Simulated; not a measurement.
## InSb, response to strain

Base system: InSb in the zinc blende structure (space group F-43m, No. 216; a = 6.635 Å). Axes: x, y, z lie along the cube axes.

Strains are applied to the cell and any free atomic positions relax; under biaxial strain the out-of-plane vector relaxes too.

The values are results of PBE, PAW, 420 eV (spin-orbit coupling left out), not measurements.

Candidates:
(a) biaxial strain −1.67 %, plane normal [111], relaxed out of plane
(b) biaxial strain −2.08 %, plane normal [111], relaxed out of plane
(c) biaxial strain +0.83 %, plane normal [111], relaxed out of plane
(d) biaxial strain +2.50 %, plane normal [111], relaxed out of plane
(e) biaxial strain +0.42 %, plane normal [111], relaxed out of plane

Notes on the quantities. energy relative to the base: free energy F.

Task: Order them by energy relative to the base, lowest first.

Result: (e) biaxial strain +0.42 %, plane normal [111], relaxed out of plane (+0.3 meV/atom), (c) biaxial strain +0.83 %, plane normal [111], relaxed out of plane (+1.2 meV/atom), (a) biaxial strain −1.67 %, plane normal [111], relaxed out of plane (+5.2 meV/atom), (b) biaxial strain −2.08 %, plane normal [111], relaxed out of plane (+8.2 meV/atom), (d) biaxial strain +2.50 %, plane normal [111], relaxed out of plane (+11 meV/atom)

No phonon test of stability was made. All final runs are without spin polarisation.
